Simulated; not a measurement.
A structure of (GaN)2/(InN)6 wurtzite (11-20) superlattice on InN off equilibrium:

```
CELL_PARAMETERS angstrom
      6.20103     0.00000     0.00000
      0.00000     5.78890     0.00000
      0.00000     0.00000    13.71646
ATOMIC_POSITIONS crystal
  Ga 0.00000 0.00000 0.00000
  N  0.00000 0.37600 0.00000
  Ga 0.66667 0.50000 0.00000
  N  0.66667 0.87600 0.00000
  Ga 0.50000 0.00000 0.10848
  N  0.50000 0.37600 0.10848
  Ga 0.16667 0.50000 0.10848
  N  0.16667 0.87600 0.10848
  In 0.00000 0.00000 0.22797
  N  0.00000 0.37600 0.22797
  In 0.66667 0.50000 0.22797
  N  0.66667 0.87600 0.22797
  In 0.50000 0.00000 0.35848
  N  0.50000 0.37600 0.35848
  In 0.16667 0.50000 0.35848
  N  0.16667 0.87600 0.35848
  In 0.00000 0.00000 0.48899
  N  0.00000 0.37600 0.48899
  In 0.66667 0.50000 0.48899
  N  0.66667 0.87600 0.48899
  In 0.50000 0.00000 0.61949
  N  0.50000 0.37600 0.61949
  In 0.16667 0.50000 0.61949
  N  0.16667 0.87600 0.61949
  In 0.00000 0.00000 0.75000
  N  0.00000 0.37600 0.75000
  In 0.66667 0.50000 0.75000
  N  0.66667 0.87600 0.75000
  In 0.50000 0.00000 0.88051
  N  0.50000 0.37600 0.88051
  In 0.16667 0.50000 0.88051
  N  0.16667 0.87600 0.88051
```

These are PBE (plane waves to 420 eV, PAW) values and carry that method's errors. Spin–orbit coupling is left out. Its k-point mesh 5×6×3, Fermi–Dirac width 0.01 eV.

Task: What forces act on the atoms (eV/Å, in the order given), and what is the pressure?

Result: 
```
atom      Fx      Fy      Fz
----  ------  ------  ------
Ga1   -0.155   0.047  -0.950
N2    -1.669  -1.012   0.929
Ga3    0.155   0.047  -0.950
N4     1.669  -1.012   0.929
Ga5   -0.155   0.047   0.950
N6    -1.669  -1.012  -0.929
Ga7    0.155   0.047   0.950
N8     1.669  -1.012  -0.929
In9   -0.469   0.248   1.292
N10    0.736   0.688  -0.522
In11   0.469   0.248   1.292
N12   -0.736   0.688  -0.522
In13  -0.023  -0.121   0.079
N14    0.064   0.159   0.074
In15   0.023  -0.121   0.079
N16   -0.064   0.159   0.074
In17   0.015  -0.141   0.002
N18    0.005   0.131  -0.013
In19  -0.015  -0.141   0.002
N20   -0.005   0.131  -0.013
In21   0.015  -0.141  -0.002
N22    0.005   0.131   0.013
In23  -0.015  -0.141  -0.002
N24   -0.005   0.131   0.013
In25  -0.023  -0.121  -0.079
N26    0.064   0.159  -0.074
In27   0.023  -0.121  -0.079
N28   -0.064   0.159  -0.074
In29  -0.469   0.248  -1.292
N30    0.736   0.688   0.522
In31   0.469   0.248  -1.292
N32   -0.736   0.688   0.522
```

Pressure: -2.45 GPa.
